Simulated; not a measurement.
Surface energy of the (110) surface of tetragonal MoSi2 in its 1x1 cell (cut with top plane Mo + 2 Si, bottom plane Mo + 2 Si), outermost plane spacing 2.27 Å in the ideal cut, worked from total energies, which count from the potentials' own zero.

Calculation: RPBE, at the PBE geometry (plane waves to 420 eV, PAW).

Set-up: 18 atoms, Mo6Si12, 11.4 Å thick at the start; mesh 10x10x1; 0.1 eV smearing; dipole correction on; single point; on the structure that PBE left under its start's symmetry; no spin, no spin-orbit, no U.

| quantity | value |
|---|---|
| slab, Mo6Si12 | -37448.8169 eV |
| bulk cell, MoSi2, on the slab's in-plane mesh | -6242.2167 eV |
| area of one face | 17.908 Å² |

What surface energy follows, as the mean over the slab's two faces?

the slab holds N = 6 bulk cells, so E(slab) − N·E(bulk) = 4.483 eV. Divided by 2A = 35.82 Å² this is 125.2 meV/Å², and with 1 eV/Å² = 16.02 J/m², γ = 2.01 J/m².
